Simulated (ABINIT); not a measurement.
Input and output of a self-consistent single point for GaAgSe2 (I-42d, 8 atoms in the cell) (ABINIT).

Method of the run: PBE, PAW (JTH v2.0 PBE PAW) (plane waves; ABINIT).

The change in words: lattice scaled by 0.98. Reference geometry:
```xyz
8
Lattice="-2.9924 2.9924 5.5488 2.9924 -2.9924 5.5488 2.9924 2.9924 -5.5488" Properties=species:S:1:pos:R:3 pbc="T T T"
Ga     2.9924     0.0000     2.7744
Ga     0.0000     0.0000     5.5488
Ag     0.0000     0.0000     0.0000
Ag     0.0000     2.9924     2.7744
Se     1.4962     1.3068     4.1616
Se     4.2992     1.4962     1.3872
Se     1.4962     1.6855    -1.3872
Se    -1.3068     1.4962     6.9361
```

Reference input (self-consistent single point, DFT, PBE, plane waves, PAW (JTH v2.0 PBE PAW)): pseudos = [Ga.GGA_PBE-JTH.xml, Ag.GGA_PBE-JTH.xml, Se.GGA_PBE-JTH.xml]; ecut = 40 Ry; pawecutdg = 80 Ry; pawxcdev = 0; occopt = 3; tsmear = 0.00183747 Ha; ngkpt = 3 3 3; nshiftk = 1; shiftk = 0 0 0; potentials = JTH v2.0 PBE PAW; nband = 46; kptopt = 1. This run's input differs from it in these lines:

```diff
@@ -3,7 +3,7 @@
 pseudos "Ga.GGA_PBE-JTH.xml, Ag.GGA_PBE-JTH.xml, Se.GGA_PBE-JTH.xml"
-acell 6.9783950790 6.9783950790 6.9783950790 Angstrom
+acell 6.8388270979 6.8388270979 6.8388270979 Angstrom
 rprim
-        -0.4288020334    0.4288020334    0.7951462961
-         0.4288020334   -0.4288020334    0.7951462961
-         0.4288020334    0.4288020334   -0.7951462961
+        -0.4288020384    0.4288020384    0.7951462907
+         0.4288020384   -0.4288020384    0.7951462907
+         0.4288020384    0.4288020384   -0.7951462907
 natom 8
```

Output, abridged:

```
--- !BeginCycle
solver: {iscf: 17, nstep: 100, nline: 4, wfoptalg: 10, }
tolerances: {tolvrs: 1.00E-11, }
...

     iter   Etot(hartree)      deltaE(h)  residm     nres2
 ETOT  1  -272.85684590591    -2.729E+02 1.025E-01 1.254E+01
 ETOT  2  -273.03307915817    -1.762E-01 5.613E-03 2.142E+00
 ETOT  3  -273.02800740640     5.072E-03 5.507E-04 3.252E-01
 ETOT  4  -273.02822898264    -2.216E-04 2.656E-04 2.495E-02
 ETOT  5  -273.02829281704    -6.383E-05 3.921E-05 2.944E-03
   [... 7 lines left out ...]
 ETOT 13  -273.02834188355    -3.814E-11 9.304E-07 5.412E-10
 ETOT 14  -273.02834188357    -1.245E-11 1.596E-06 1.375E-10
 ETOT 15  -273.02834188356     2.842E-12 3.983E-07 3.754E-11
 ETOT 16  -273.02834188357    -2.728E-12 6.825E-07 4.471E-12
 At SCF step   16       nres2   =  4.47E-12 < tolvrs=  1.00E-11 =>converged.

 Cartesian components of stress tensor (hartree/bohr^3)
  sigma(1 1)= -2.24414833E-04  sigma(3 2)=  0.00000000E+00
  sigma(2 2)= -2.24414833E-04  sigma(3 1)=  0.00000000E+00
  sigma(3 3)= -2.07581498E-04  sigma(2 1)=  0.00000000E+00

 ----iterations are completed or convergence reached----

 reduced coordinates (array xred) for    8 atoms
       0.250000000000      0.750000000000      0.500000000000
       0.500000000000      0.500000000000      0.000000000000
       0.000000000000      0.000000000000      0.000000000000
       0.750000000000      0.250000000000      0.500000000000
       0.593360000000      0.625000000000      0.468360000000
       0.375000000000      0.843360000000      0.968360000000
   [... lines left out ...]
 Fermi (or HOMO) energy (eV) =   1.82979   Average Vxc (eV)=  -9.55107
   [... lines left out ...]
'-kT*entropy'       : -6.09167073654524E-06
total_energy        : -2.73028342378681E+02
total_energy_eV     : -7.42947902912579E+03
...

-Cartesian components of stress tensor (GPa)         [Pressure=  6.4374E+00 GPa]
- sigma(1 1)= -6.60251122E+00  sigma(3 2)=  0.00000000E+00
- sigma(2 2)= -6.60251122E+00  sigma(3 1)=  0.00000000E+00
- sigma(3 3)= -6.10725750E+00  sigma(2 1)=  0.00000000E+00

 Calculation completed.
```

The run converged in 16 iterations. Against the reference run the free energy rises by 38.2 meV/atom, the pressure goes from 2.13 to 6.44 GPa, the largest force goes from 0.183 to 0.320 eV/Å and the gap on the mesh goes from 0.374 to 0.574 eV.

The starting cell comes from a database of computed structures (which also holds hypothetical and non-ambient phases and stackings), without a prior relaxation at this level. For this run, on top of that: lattice scaled by 0.98. With a pressure of about 6 GPa the cell is away from its equilibrium volume at this level.

Cost on one core of a shared machine: roughly 4 min.
